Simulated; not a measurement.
# Parameter sweep on BeO (P6_3mc, 4 atoms in the cell)

```xyz
4
Lattice="2.7210 0.0000 0.0000 -1.3605 2.3564 0.0000 0.0000 0.0000 4.4193" Properties=species:S:1:pos:R:3 pbc="T T T"
Be     0.0000     1.5709     0.0007
Be     1.3605     0.7855     2.2104
O      0.0000     1.5709     1.6676
O      1.3605     0.7855     3.8773
```

Base run A: the program with PBE, self-consistent single point.

Its settings: basis.ecutwfc = 420 eV; kpoints.mp_grid.grid = 7 7 4; hamiltonian.xc = pbe; hamiltonian.pseudopotentials = {kind: paw} (the program's default PAW files); scf.occupations.method = fixed.

The starting cell comes from a database of computed structures (which also holds hypothetical and non-ambient phases and stackings), without a prior relaxation at this level. Its lattice was rescaled by a random factor within 2.5 % of one. The program's pressure includes its estimate of the finite-basis (Pulay) stress.

ΔF is the free energy per atom less that of run A. 

Both band edges lie at Γ. The default meshes hold that point and the shifted ones miss it, so the gap on a shifted mesh is an overestimate from sampling and no change of the material's gap. A shift of 0.5 0.5 0.5 also breaks the hexagonal symmetry of the mesh.

Run A gave: pressure (GPa) -2.07; largest force (eV/Å) 0.025; gap on the mesh (eV) 7.361; k-points 24.

Runs:
- B: kpoints.mp_grid.grid, kpoints.mp_grid.shift = 4 4 3, default
- C: kpoints.mp_grid.grid, kpoints.mp_grid.shift = 4 4 3, 0.5 0.5 0.5
- D: kpoints.mp_grid.grid, kpoints.mp_grid.shift = 5 5 3, default
- E: kpoints.mp_grid.grid, kpoints.mp_grid.shift = 5 5 3, 0.5 0.5 0.5
- F: kpoints.mp_grid.grid, kpoints.mp_grid.shift = 6 6 4, default
- G: kpoints.mp_grid.grid, kpoints.mp_grid.shift = 6 6 4, 0.5 0.5 0.5
- H: kpoints.mp_grid.grid, kpoints.mp_grid.shift = 7 7 4, 0.5 0.5 0.5
- I: kpoints.mp_grid.grid, kpoints.mp_grid.shift = 7 7 4, 0 0 0.5

**Question.** What does run H change against A?

**Answer.** The free energy stays essentially unchanged (within 1 meV/atom), the pressure moves little (-2.07 to -2.08 GPa), the largest force stays at 0.025 eV/Å and the gap on the mesh goes from 7.361 to 7.870 eV.

**Question.** What does run C change against A?

**Answer.** The free energy falls by 1.1 meV/atom, the pressure hardly changes (-2.07 to -2.09 GPa), the largest force hardly changes (0.025 to 0.026 eV/Å) and the gap on the mesh goes from 7.361 to 8.434 eV.

**Question.** What does run E change against A?

**Answer.** The free energy is nearly the same (within 1 meV/atom), the pressure hardly changes (-2.07 to -2.08 GPa), the largest force stays at 0.025 eV/Å and the gap on the mesh goes from 7.361 to 8.233 eV.

| run | ΔF (meV/atom) | pressure (GPa) | largest force (eV/Å) | gap on the mesh (eV) | k-points |
|---|---|---|---|---|---|
| A | 0.00 | -2.07 | 0.025 | 7.361 | 24 |
| B | 3.1 | -2.03 | 0.038 | 7.358 | 8 |
| C | -1.09 | -2.09 | 0.026 | 8.434 | 12 |
| D | 0.52 | -2.05 | 0.027 | 7.360 | 10 |
| E | -0.22 | -2.08 | 0.025 | 8.233 | 18 |
| F | 0.10 | -2.08 | 0.026 | 7.361 | 21 |
| G | -0.02 | -2.08 | 0.025 | 7.949 | 24 |
| H | -0.03 | -2.08 | 0.025 | 7.870 | 32 |
| I | 0.03 | -2.07 | 0.026 | 7.636 | 16 |

Keys are those of the program.
